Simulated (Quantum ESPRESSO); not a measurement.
Quantum ESPRESSO run on BaSnO₃ (Pm-3m, 5 atoms in the cell): self-consistent single point.

Level of theory: vdW-DF-cx, GBRV 1.5 ultrasoft (PBE) pseudopotentials (plane waves; Quantum ESPRESSO).

```
BaSnO3
1.0
    4.03988     0.00000     0.00000
    0.00000     4.03988     0.00000
    0.00000     0.00000     4.03988
Ba Sn O
1 1 3
Direct
  0.50000   0.50000   0.50000
  0.00000   0.00000   0.00000
  0.00000   0.50000   0.00000
  0.50000   0.00000   0.00000
  0.00000   0.00000   0.50000
```

Reference input (self-consistent single point, DFT, PBE, plane waves, GBRV 1.5 ultrasoft (PBE) pseudopotentials): ecutwfc = 40 Ry; ecutrho = 200 Ry; occupations = smearing; smearing = fermi-dirac; degauss = 0.00147 Ry; potentials = {Ba: ba_pbe_v1.uspp.F.UPF, Sn: sn_pbe_v1.4.uspp.F.UPF, O: o_pbe_v1.2.uspp.F.UPF}; K_POINTS = automatic 8 8 8 0 0 0; conv_thr = 1e-10 Ry; mixing_beta = 0.3. This run's input differs from it in these lines:

```diff
@@ -18,2 +18,3 @@
   degauss = 0.00147
+  input_dft = 'vdw-df-cx'
 /
```

The program printed (abridged):

```
     Self-consistent Calculation

     iteration #  1     ecut=    40.00 Ry     beta= 0.30

     negative rho (up, down):  9.314E-02 0.000E+00

     total energy              =    -326.35079365 Ry
     estimated scf accuracy    <       1.04504739 Ry

     iteration #  2     ecut=    40.00 Ry     beta= 0.30

     negative rho (up, down):  9.027E-02 0.000E+00

     total energy              =    -326.47053841 Ry
     estimated scf accuracy    <       0.10074256 Ry

     iteration #  3     ecut=    40.00 Ry     beta= 0.30

     negative rho (up, down):  8.744E-02 0.000E+00

     total energy              =    -326.47833112 Ry
     estimated scf accuracy    <       0.02392870 Ry

   [... 8 blocks of this kind left out ...]

     iteration # 12     ecut=    40.00 Ry     beta= 0.30

     negative rho (up, down):  8.614E-02 0.000E+00

     total energy              =    -326.48212559 Ry
     estimated scf accuracy    <          4.2E-09 Ry

     iteration # 13     ecut=    40.00 Ry     beta= 0.30

     negative rho (up, down):  8.614E-02 0.000E+00
     End of self-consistent calculation

     the Fermi energy is    11.5215 ev

!    total energy              =    -326.48212560 Ry
     estimated scf accuracy    <          5.3E-11 Ry
     smearing contrib. (-TS)   =      -0.00000000 Ry
     internal energy E=F+TS    =    -326.48212560 Ry

     convergence has been achieved in  13 iterations

     negative rho (up, down):  8.614E-02 0.000E+00

     Forces acting on atoms (cartesian axes, Ry/au):

     atom    1 type  1   force =     0.00000000    0.00000000    0.00000000
   [... zero for the other atoms too ...]

     Total force =     0.000000     Total SCF correction =     0.000000

     negative rho (up, down):  8.614E-02 0.000E+00
          total   stress  (Ry/bohr**3)                   (kbar)     P=      129.34
   0.00087921   0.00000000   0.00000000          129.34        0.00        0.00
   0.00000000   0.00087921   0.00000000            0.00      129.34        0.00
   0.00000000   0.00000000   0.00087921            0.00        0.00      129.34

   JOB DONE.
```

The run converged in 13 iterations. Against the reference run the pressure goes from 18.14 to 12.93 GPa and the gap on the mesh goes from 1.721 to 1.626 eV.

The starting cell comes from a database of computed structures (which also holds hypothetical and non-ambient phases and stackings), without a prior relaxation at this level. Its lattice was rescaled by a random factor within 2.5 % of one. With a pressure of about 13 GPa the cell is away from its equilibrium volume at this level.

Cost on one core of a shared machine: roughly 2 min.
